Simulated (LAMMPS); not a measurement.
MD of SiO2 (quartz) at zero pressure, 1080 atoms, as a crystal; each row is its own run.

Level of theory: classical MD, pair style vashishta, file SiO.1994.vashishta, run in LAMMPS.

| T (K) | volume (Å³/atom) |
|---|---|
| 200 | 13.210 |
| 1440 | 13.776 |
| 1800 | 13.849 |
| 2160 | 13.934 |
| 2520 | 14.025 |
| 2880 | 14.139 |

Problem. Fit a straight line, y = a + b x, to these rows (x is the first column, y the second) and predict the run at x = 300.

Solution. Least squares gives a = 13.201 and b = 0.0003390. At x = 300 the fit predicts 13.302 Å³/atom. The run itself gave 13.2458 ± 0.0004 Å³/atom, so the fit is 0.42 % high.

Caution (rows 1440; 1800; 2160; 2520; 2880): in nature this polymorph isn't the stable one over the whole range of temperature at this pressure, and short runs are too brief for the bond-breaking changes to tridymite or cristobalite. The change from α- to β-quartz breaks no bonds and is fast enough to happen in such runs, so one straight line may span both forms.

Caution (rows 1440; 1800; 2160; 2520; 2880): a run this short can hold a crystal over, or a liquid under, the potential's own melting point, which these runs don't give.
